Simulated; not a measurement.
```xyz
32
Lattice="2.9095 0.0000 0.0000 0.0000 4.1206 0.0000 0.0000 0.0000 23.6231" Properties=species:S:1:pos:R:3 pbc="T T T"
Ga     0.0000     0.0000     0.0746
N      0.0000     2.0603    -0.0558
Ga     1.4547     2.0603     1.4758
N      1.4547     0.0000     1.6062
V      0.0000     0.0000     3.2583
N      0.0000     2.0603     3.0101
V      1.4547     2.0603     4.4956
N      1.4547     0.0000     4.6392
V      0.0000     0.0000     6.0971
N      0.0000     2.0603     5.9885
V      1.4547     2.0603     7.4472
N      1.4547     0.0000     7.5159
V      0.0000     0.0000     8.9665
N      0.0000     2.0603     8.9418
V      1.4547     2.0603    10.4194
N      1.4547     0.0000    10.3921
V      0.0000     0.0000    11.8123
N      0.0000     2.0603    11.8823
V      1.4547     2.0603    13.3612
N      1.4547     0.0000    13.2912
V      0.0000     0.0000    14.7540
N      0.0000     2.0603    14.7814
V      1.4547     2.0603    16.2069
N      1.4547     0.0000    16.2317
V      0.0000     0.0000    17.7263
N      0.0000     2.0603    17.6576
V      1.4547     2.0603    19.0763
N      1.4547     0.0000    19.1849
V      0.0000     0.0000    20.6779
N      0.0000     2.0603    20.5343
V      1.4547     2.0603    21.9152
N      1.4547     0.0000    22.1634
```

The numbers are results of PBE (plane waves to 420 eV, PAW), not measurements. Spin–orbit coupling is left out; the runs are not spin-polarised. Its k-point mesh 13×9×2, Fermi–Dirac width 0.05 eV.

This cell holds two materials in layers. Name them, and give its main results.

A (110) superlattice of 2 layers of GaN and 14 of VN (both in the rock salt type), in-plane lattice that of VN; the cell holds Ga2N16V14 (GaN held in this type, which need not be the stable form); the substrate's cell, relaxed on its own mesh, departs from cubic by 0.1 %.
- strain of bulk GaN held on this lattice, in plane and along the normal: -3.60 and -3.46 %, then +1.80 %
